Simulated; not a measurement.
**One structure in several materials: (100) film, 3 layers, bare**

Level of theory: PBE (plane waves to 420 eV, PAW).

Model cells with vacuum, each cut from its own PBE crystal and relaxed in the symmetry of the start; in-plane lattice held, smallest surface cell. Spin was allowed only where a name says so.

No spin-orbit coupling.

```tsv
material	gap (eV)
KCl (rock salt)	(withheld)
NaCl (rock salt)	4.95
LiH (rock salt)	2.26
SrO (rock salt)	2.36
KBr (rock salt)	4.32
LiCl (rock salt)	5.74
PbTe (rock salt)	0.89
MgO (rock salt)	3.43
AgCl (rock salt)	(withheld)
```

### Question
Fill in the missing entries.

### Answer

- KCl (rock salt), gap (eV): 4.89
- AgCl (rock salt), gap (eV): 1.17
